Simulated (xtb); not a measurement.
xtb 6.7.1, GFN2-xTB: Mg(OH)(acac)(dme) (CC1=CC(C)=[O]->[Mg]2([OH])([O]1)<-[O](C)CC[O]->2C), 33 atoms. The geometry is a generated start, not checked to be a minimum at this level.

- run flags = --grad
- method = GFN2-xTB
- --acc = 1 (default)
- --etemp (K) = 300 (default)
- basis functions = 84
- valence electrons = 86

One run each on 1 thread. Values of broydamp tried: 0.02, 0.05, 0.1, 0.2, 0.4 (default), 0.6, 0.8, 1.

Task: Predict the course of the SCC iterations along this series.

Result: Fewest SCC iterations, within one of each other: 0.2 with 14, 0.4 (default) with 13, 0.6 with 14. The count rises to 22 at 0.02. All converge to one solution.

```json
[
 {"broydamp": "0.02", "SCC iterations": "22", "end": "same solution"},
 {"broydamp": "0.05", "SCC iterations": "19", "end": "same solution"},
 {"broydamp": "0.1", "SCC iterations": "17", "end": "same solution"},
 {"broydamp": "0.2", "SCC iterations": "14", "end": "same solution"},
 {"broydamp": "0.4 (default)", "SCC iterations": "13", "end": "same solution"},
 {"broydamp": "0.6", "SCC iterations": "14", "end": "same solution"},
 {"broydamp": "0.8", "SCC iterations": "16", "end": "same solution"},
 {"broydamp": "1", "SCC iterations": "16", "end": "same solution"}
]
```
